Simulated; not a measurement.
**SnO, stacking variants**

Take SnO in the litharge type structure (space group P4/nmm, No. 129; a = 3.770 Å, c = 4.560 Å; layered, stacked along the Cartesian z axis) as the base.

Each stacking is fully relaxed; shifts [u, v] are in units of the layer's in-plane vectors (at 120° in hexagonal layers), while a₁, a₂ are such vectors taken at 60°.

Levels (PAW): PBEsol-D3(BJ) (420 eV, scalar-relativistic without spin-orbit coupling); r2SCAN (500 eV, no spin-orbit coupling); PBEsol+SOC (420 eV, with spin-orbit coupling); HSE06 (420 eV, spin-orbit coupling left out).

Band gaps by level, all at the geometries relaxed with PBEsol-D3(BJ):

| case | PBEsol-D3(BJ) | r2SCAN | PBEsol+SOC | HSE06 |
|---|---|---|---|---|
| base | zero | zero | zero | – |
| one layer a cell, next layer shifted by [0, 0], start P4/nmm | zero | zero | zero | – |
| one layer a cell, next layer shifted by [1/2, 1/2], start I4/mmm | 1.96 eV | … | – | 2.72 eV |
| one layer a cell, next layer shifted by [1/2, 0], start Cmcm | 0.47 eV | 0.62 eV | 0.48 eV | … |

**Question.** Some entries are withheld; estimate them.

**Answer.** 
- one layer a cell, next layer shifted by [1/2, 1/2], start I4/mmm, r2SCAN: 2.21 eV
- one layer a cell, next layer shifted by [1/2, 0], start Cmcm, HSE06: 0.97 eV

Single points use the geometry relaxed with PBEsol-D3(BJ). HSE06 was sampled on its mesh, a few special points and the semilocal edge points, so its gap is an upper bound. Differences between runs with and without spin-orbit coupling are approximate. Stability against distortions to lower symmetry was not tested. The runs without spin-orbit coupling are not spin-polarised. No dispersion term is included in some or all runs, though the crystal is layered or molecular. A zero or small gap at this level can be the functional's error rather than a property of the material.
